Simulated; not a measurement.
epsilon TaN (1 0 0) on rock-salt MgO (1 1 1) (film strained to the substrate, started from cuts of the bulks and a machine-learned relaxation; slabs Mg10O12 and Ta6N4, which can lie off the formulas)

A periodic stack without vacuum, epsilon TaN (1 0 0) on rock-salt MgO (1 1 1) (film strained to the substrate, started from cuts of the bulks and a machine-learned relaxation; slabs Mg10O12 and Ta6N4, which can lie off the formulas): substrate slab Mg10O12, film Ta6N4, surface cells [[-1, 2], [-1, 0]] and [[1, 0], [0, 1]], film strained by -0.3 and +3.0 %, outermost planes O/O and Ta/Ta as cut, which need not be the usual terminations and can put a slab off its formula.

The start was prepared with a machine-learned potential, and the result is one local minimum, with the in-plane cell held and forces under 0.04 eV/Å; the film can end far from its bulk form.

Level of theory: PBE (plane waves to 420 eV, PAW). Spin–orbit coupling is left out; the runs are not spin-polarised; PBE gaps are too small against experiment. Its k-point mesh 6×10×1, Fermi–Dirac width 0.05 eV.

- interface area: 15.7 Å²
- period: 22.53 Å
- heights between the nearest atoms of the two slabs at the two interfaces: 1.30 and 1.32 Å
- Mg–Ta contacts across the interfaces within 1.22 times the sum of covalent radii: 6, mean 3.12 Å
- O–Ta contacts across the interfaces within 1.22 times the sum of covalent radii: 6, mean 2.13 Å
- hole barrier (PBE): 2.62 eV
- electron barrier (PBE): 1.84 eV

```yaml
crystal:
  lattice:
    - [5.20893, -0.00029, -0.08794]
    - [-0.00004, 3.00775, -0.01604]
    - [-0.39222, -1.38443, 22.54767]
  atoms:
    - { symbol: Mg, position: [0.04889, 0.67985, 0.08566] }
    - { symbol: Mg, position: [0.53332, 0.17588, 0.07777] }
    - { symbol: Mg, position: [0.72664, 0.73251, 0.19055] }
    - { symbol: Mg, position: [0.22948, 0.23301, 0.19165] }
    - { symbol: Mg, position: [0.41150, 0.78767, 0.30046] }
    - { symbol: Mg, position: [0.91111, 0.28738, 0.29979] }
    - { symbol: Mg, position: [0.09276, 0.84207, 0.40864] }
    - { symbol: Mg, position: [0.59640, 0.34253, 0.40966] }
    - { symbol: Mg, position: [0.78796, 0.89944, 0.52305] }
    - { symbol: Mg, position: [0.27427, 0.39498, 0.51412] }
    - { symbol: O, position: [0.18132, 0.15264, 0.03135] }
    - { symbol: O, position: [0.73038, 0.65090, 0.02794] }
    - { symbol: O, position: [0.88463, 0.20585, 0.13750] }
    - { symbol: O, position: [0.38930, 0.70474, 0.13541] }
    - { symbol: O, position: [0.56874, 0.26012, 0.24557] }
    - { symbol: O, position: [0.07075, 0.76004, 0.24541] }
    - { symbol: O, position: [0.25168, 0.31487, 0.35457] }
    - { symbol: O, position: [0.75391, 0.81478, 0.35438] }
    - { symbol: O, position: [0.93270, 0.37026, 0.46471] }
    - { symbol: O, position: [0.43839, 0.86896, 0.46230] }
    - { symbol: O, position: [0.58959, 0.42444, 0.57312] }
    - { symbol: O, position: [0.14228, 0.92161, 0.56739] }
    - { symbol: Ta, position: [0.13157, 0.50074, 0.72654] }
    - { symbol: Ta, position: [0.41460, 0.95312, 0.63070] }
    - { symbol: Ta, position: [0.62868, 0.01469, 0.75410] }
    - { symbol: N, position: [0.54538, 0.48271, 0.68999] }
    - { symbol: Ta, position: [0.63760, 0.57320, 0.87164] }
    - { symbol: Ta, position: [0.12055, 0.06326, 0.85183] }
    - { symbol: Ta, position: [0.89845, 0.12203, 0.96939] }
    - { symbol: N, position: [0.87916, 0.53725, 0.79931] }
    - { symbol: N, position: [0.37091, 0.53771, 0.80035] }
    - { symbol: N, position: [0.06089, 0.59493, 0.91529] }
```
